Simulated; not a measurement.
**F on the 1x1 (101) surface of tetragonal HfO2 (a metastable polymorph) (cut with top plane O), one in a 2x1 cell, started at the site 'bridge O-O (span 4.0 Å)'**

Host crystal: tetragonal HfO2, with a band gap (PBE, scalar-relativistic without spin-orbit coupling).

The numbers are results of r2SCAN, at the PBE geometry (plane waves to 500 eV, PAW), not measurements.

Set-up: 37 atoms, 7.6 Å thick at the start under the adsorbate (thin: gaps and levels are the slab's own); mesh 3x3x1; 0.01 eV smearing; dipole correction on; single point; no symmetry held, on the structure that PBE left; spin-polarised, ending with about 1.0 μB a cell; orders that need a larger cell were not tried, no spin-orbit, no U, no dispersion correction. The program's check for a lower electronic state was not made. At the end it is bonded to Hf. In PBE it is, or lies within 0.03 eV of, the lowest of the starts that converged; the order may differ at this level.

| Quantity | Result |
|---|---|
| energy of the end state, in which the adsorbate broke or entered a bond of the host, against ½ F2(g) at the same level | -53.0 kcal/mol |
| change of the step from the bottom to the top vacuum level, against the clean slab | 0.66 eV |
| height of the binding atom over the mean of the host atoms within 0.3 Å of the top one | 1.310 Å |
| magnetic moment of the cell | 1.00 μB |
| note | in the relaxation the adsorbate left its starting site by 0.9 Å |

A negative adsorption energy means that the adsorbate is more stable on the surface than in its reference.
